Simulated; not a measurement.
Surface energy of the (101) surface of rutile TiO2 in its 1x1 cell (cut with top plane 2 O, bottom plane 2 O), outermost plane spacing 0.76 Å in the ideal cut, worked from total energies, which count from the potentials' own zero.

The numbers are results of PBE (plane waves to 420 eV, PAW), not measurements.

Slab: 30 atoms, O20Ti10, 11.5 Å thick at the start; k 6x5x1, smearing 0.025 eV, dipole-corrected; all atoms relaxed; symmetry of the start imposed; no spin, no spin-orbit, no U.

```tsv
quantity	value
slab, O20Ti10	-36383.3962 eV
bulk cell, O4Ti2, on the slab's in-plane mesh	-7277.3052 eV
area of one face	25.580 Å²
```

**Question.** What surface energy follows, as the mean over the slab's two faces?

**Answer.** the slab holds N = 5 bulk cells, so E(slab) − N·E(bulk) = 3.130 eV. Divided by 2A = 51.16 Å² this is 61.2 meV/Å², and with 1 eV/Å² = 16.02 J/m², γ = 0.98 J/m².
